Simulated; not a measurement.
Start of a relaxation of (Zr,Sn)O2 alloy cell SnZrO4 (monoclinic (baddeleyite) start), prepared with a machine-learned potential:

```
CELL_PARAMETERS angstrom
     10.44011    -0.00654    -1.25839
     -0.00331     5.05649    -0.00586
      0.26169    -0.00724     5.62414
ATOMIC_POSITIONS crystal
  Sn 0.13118 0.47603 0.67793
  Zr 0.62834 0.49036 0.70165
  Zr 0.36908 0.52041 0.30841
  Sn 0.87555 0.50718 0.31095
  Sn 0.37322 0.98838 0.83326
  Zr 0.86545 0.98122 0.78650
  Sn 0.12424 0.99396 0.17357
  Zr 0.63740 0.03608 0.20542
  O  0.03809 0.19962 0.87806
  O  0.53372 0.22696 0.89818
  O  0.47090 0.79483 0.12736
  O  0.95532 0.78901 0.10659
  O  0.46197 0.72042 0.62228
  O  0.96531 0.69516 0.61417
  O  0.03827 0.27313 0.38060
  O  0.53380 0.30207 0.39275
  O  0.22143 0.73169 0.93220
  O  0.70871 0.79557 0.91057
  O  0.28555 0.21061 0.10280
  O  0.78125 0.27603 0.04813
  O  0.28955 0.26376 0.60130
  O  0.77787 0.25119 0.54408
  O  0.20948 0.73467 0.42176
  O  0.72432 0.74166 0.42149
```

Level of theory: PBE (plane waves to 420 eV, PAW). Spin–orbit coupling is left out. Its k-point mesh 2×4×4, Fermi–Dirac width 0.01 eV.

Held fixed: nothing of the cell; free forces relaxed under 0.03 eV/Å.

Question: What does it relax into, and how much energy is released?

Answer: The energy of the 24-atom cell falls by 0.274 eV. The end is no longer baddeleyite but a distorted α-PbO2-type structure, with cell angles close to right angles and six oxygen neighbours around each metal. With Zr and Sn mixed at random, its space group is P1.

```
CELL_PARAMETERS angstrom
     10.50638     0.00027    -0.88719
      0.00009     4.92620    -0.00243
      0.48032    -0.00275     5.76521
ATOMIC_POSITIONS crystal
  Sn 0.12688 0.49089 0.67036
  Zr 0.62134 0.50879 0.68679
  Zr 0.37570 0.50407 0.31389
  Sn 0.87666 0.49911 0.32851
  Sn 0.37329 0.99885 0.82868
  Zr 0.87417 0.00359 0.81379
  Sn 0.12319 0.99117 0.17033
  Zr 0.62880 0.00932 0.18680
  O  0.04045 0.22150 0.89525
  O  0.53536 0.23040 0.89278
  O  0.46543 0.77416 0.10015
  O  0.95860 0.77427 0.10827
  O  0.46221 0.74011 0.59998
  O  0.96151 0.71209 0.61226
  O  0.03677 0.25828 0.39883
  O  0.53809 0.28629 0.39304
  O  0.21332 0.75793 0.89924
  O  0.71185 0.78624 0.89318
  O  0.28850 0.21220 0.11219
  O  0.78774 0.24058 0.09940
  O  0.29135 0.27402 0.60816
  O  0.78459 0.27384 0.59957
  O  0.20953 0.72177 0.39561
  O  0.71466 0.73053 0.39295
```
